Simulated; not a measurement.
The reference is Ag2O (space group Pn-3m, No. 224; a = 4.812 Å).

Structures relaxed with PBE (PAW; 420 eV plane waves; without spin-orbit coupling).

Base:

Simulated powder pattern, Cu Kα1, λ = 1.54056 Å (kinematic, ideal powder, no thermal factors, no anomalous dispersion; the 8 strongest lines at most, above 2 %, up to 2θ = 90°):

| 2θ (°) | I/Imax (%) | hkl |
|---|---|---|
| 32.19 | 100 | (111) |
| 37.34 | 43 | (200) |
| 53.84 | 37 | (220) |
| 64.13 | 38 | (311) |
| 67.35 | 9.6 | (222) |
| 79.62 | 5.6 | (400) |
| 88.48 | 16 | (331) |

After one change:

Simulated powder pattern, Cu Kα1, λ = 1.54056 Å (kinematic, ideal powder, no thermal factors, no anomalous dispersion; the 8 strongest lines at most, above 2 %, up to 2θ = 90°):

| 2θ (°) | I/Imax (%) |
|---|---|
| 32.39 | 100 |
| 37.57 | 43 |
| 54.19 | 37 |
| 64.56 | 38 |
| 67.81 | 9.6 |
| 80.20 | 5.5 |
| 89.16 | 16 |

Question: Name the change that was made.
A. isotropic strain −1.20 %
B. isotropic strain −0.60 %
C. isotropic strain −1.80 %

Answer: B, isotropic strain −0.60 %. Its volume per atom is 18.24 Å³ against 18.58 Å³, and its space group is Pn-3m (No. 224).

No phonon test of stability was made. No Hubbard U is applied, and correlation can decide whether such a compound is a metal. All final runs are without spin polarisation.
